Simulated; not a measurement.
Start of a relaxation of (ZnS)7/(ZnSe)7 zinc blende (110) superlattice on ZnS:

```xyz
28
Lattice="3.8493 0.0000 0.0000 0.0000 5.4433 0.0000 0.0000 0.0000 28.1638" Properties=species:S:1:pos:R:3 pbc="T T T"
Zn     0.0000     0.0000     0.0000
S      1.9246     1.3608     0.0000
Zn     1.9246     2.7217     1.9247
S      0.0000     4.0825     1.9247
Zn     0.0000     0.0000     3.8493
S      1.9246     1.3608     3.8493
Zn     1.9246     2.7217     5.7739
S      0.0000     4.0825     5.7739
Zn     0.0000     0.0000     7.6986
S      1.9246     1.3608     7.6986
Zn     1.9246     2.7217     9.6232
S      0.0000     4.0825     9.6232
Zn     0.0000     0.0000    11.5479
S      1.9246     1.3608    11.5479
Zn     1.9246     2.7217    13.5596
Se     0.0000     4.0825    13.5596
Zn     0.0000     0.0000    15.6583
Se     1.9246     1.3608    15.6583
Zn     1.9246     2.7217    17.7571
Se     0.0000     4.0825    17.7571
Zn     0.0000     0.0000    19.8558
Se     1.9246     1.3608    19.8558
Zn     1.9246     2.7217    21.9546
Se     0.0000     4.0825    21.9546
Zn     0.0000     0.0000    24.0533
Se     1.9246     1.3608    24.0533
Zn     1.9246     2.7217    26.1521
Se     0.0000     4.0825    26.1521
```

All values below come from PBE (plane waves to 420 eV, PAW). No spin–orbit coupling. Its k-point mesh 6×5×1, Fermi–Dirac width 0.01 eV.

Held fixed: cell quantities a, b, angles; free forces relaxed under 0.02 eV/Å.

What does it relax into, and how much energy is released?

The energy falls by 0.260 eV, and the end has space group Pmm2, which the start had and the run cannot lower.

```xyz
28
Lattice="3.8493 0.0000 0.0000 0.0000 5.4433 0.0000 0.0000 0.0000 28.2479" Properties=species:S:1:pos:R:3 pbc="T T T"
Zn     0.0000     0.0379     0.0427
S      1.9246     1.3797     0.0207
Zn     1.9246     2.7527     1.9367
S      0.0000     4.1070     1.9491
Zn     0.0000     0.0289     3.8702
S      1.9246     1.3892     3.8640
Zn     1.9246     2.7481     5.7912
S      0.0000     4.1091     5.7912
Zn     0.0000     0.0289     7.7122
S      1.9246     1.3892     7.7184
Zn     1.9246     2.7527     9.6456
S      0.0000     4.1070     9.6333
Zn     0.0000     0.0379    11.5396
S      1.9246     1.3797    11.5617
Zn     1.9246     2.6326    13.5473
Se     0.0000     4.1094    13.5845
Zn     0.0000    -0.0796    15.6985
Se     1.9246     1.3880    15.6794
Zn     1.9246     2.6423    17.7967
Se     0.0000     4.1051    17.8063
Zn     0.0000    -0.0754    19.9151
Se     1.9246     1.3867    19.9151
Zn     1.9246     2.6423    22.0336
Se     0.0000     4.1051    22.0240
Zn     0.0000    -0.0796    24.1318
Se     1.9246     1.3880    24.1509
Zn     1.9246     2.6326    26.2830
Se     0.0000     4.1094    26.2458
```
